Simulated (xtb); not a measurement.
xtb 6.7.1, GFN1-xTB: Co(NMe2)(amdMe)(dme) (CC1[N](C)[Co]2([N](C)C)(<-[N]=1C)<-[O](C)CC[O]->2C), charge 0, multiplicity 4, 41 atoms. The geometry is a generated start, not checked to be a minimum at this level.

run flags: --grad
method: GFN1-xTB
--acc: 1 (default)
--etemp (K): 300 (default)
basis functions: 120
valence electrons: 101

Charge 0 and multiplicity 4 are set for this test and not shown to be the ground state. GFN-xTB has no spin term: --uhf 3 sets the occupations alone.

One run each on 1 thread. Values of broydamp tried: 0.02, 0.05, 0.1, 0.2, 0.4 (default), 0.6, 0.8, 1.

### Question
Predict the course of the SCC iterations along this series.

### Answer
Fewest SCC iterations, within one of each other: 0.2 with 16, 0.4 (default) with 15, 0.6 with 16. The count rises to 40 at 0.02. All converge to one solution.

| broydamp | SCC iterations | end |
|---|---|---|
| 0.02 | 40 | same solution |
| 0.05 | 28 | same solution |
| 0.1 | 19 | same solution |
| 0.2 | 16 | same solution |
| 0.4 (default) | 15 | same solution |
| 0.6 | 16 | same solution |
| 0.8 | 20 | same solution |
| 1 | 22 | same solution |
